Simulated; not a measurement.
The parent structure is a 16-atom supercell of BAs in the zinc blende structure (space group F-43m, No. 216) at its relaxed geometry.

```xyz
16
Lattice="0.0000 4.7677 4.7677 4.7677 0.0000 4.7677 4.7677 4.7677 0.0000" Properties=species:S:1:pos:R:3 pbc="T T T"
As     3.5758     3.5758     3.5758
As     5.9596     5.9596     3.5758
As     5.9596     3.5758     5.9596
As     8.3435     5.9596     5.9596
As     3.5758     5.9596     5.9596
As     5.9596     8.3435     5.9596
As     5.9596     5.9596     8.3435
As     8.3435     8.3435     8.3435
B      0.0000     0.0000     0.0000
B      2.3839     2.3839     0.0000
B      2.3839     0.0000     2.3839
B      4.7677     2.3839     2.3839
B      0.0000     2.3839     2.3839
B      2.3839     4.7677     2.3839
B      2.3839     2.3839     4.7677
B      4.7677     4.7677     4.7677
```

The values are results of PBEsol (PAW, scalar-relativistic without spin-orbit coupling), earlier PAW set, not measurements.

Before the change:

| Property | Value |
|---|---|
| Pressure | 0.0 GPa |

The change: one B atom is added in the open tetrahedral site surrounded by four As atoms, starting 2.06 Å from them, atoms relaxed at fixed cell, starting from a slightly rattled geometry.

What happens to the final site of the added atom?

The final site of the added atom comes out as 2 B at 1.59–1.66 Å and 1 As at 1.91 Å.

What happens to the largest displacement of a host atom from its site in the perfect cell?

The largest displacement of a host atom from its site in the perfect cell comes out as 0.86 Å.

How does this affect the pressure?

The pressure goes from zero to 8.5 GPa.

Other spin states of the defect were not ruled out. The cell is small, so the values are those of an ordered compound at a high defect concentration; dilute-limit values will differ. A case with no gap was solved on a k-mesh chosen for an insulator, which is coarse for it. Seeded moments were not kept for B interstitial (started 2.06 Å from the nearest host atom). The defect cell is spin-polarised and ends with 0.0 μB.
